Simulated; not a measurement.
The parent structure is Lu in the hcp (Mg type) structure (space group P6_3/mmc, No. 194; a = 3.443 Å, c = 5.367 Å; relaxed with 0.1 eV smearing). Axes: x lies along a and z along c of the hexagonal cell.

Calculations: PBEsol (PAW; 420 eV plane waves; scalar-relativistic without spin-orbit coupling).

One thing is altered: the cell is stretched by 1.50 % along z with no lateral relaxation, atoms relaxed at fixed cell.

Predict the stress tensor and what it implies for the stiffness.

Stress of the strained cell less that of the base (GPa, compression positive):
```
   -0.3     0.0     0.0
    0.0    -0.3     0.0
    0.0     0.0    -1.4
```

Then −Δσ_ii/ε with ε = 0.0150 gives secant stiffness values (nonlinear terms included at this strain): C33 ≈ 95 GPa, C13 ≈ 23 GPa and C23 ≈ 23 GPa.

Whether these cells are dynamically stable was not tested.
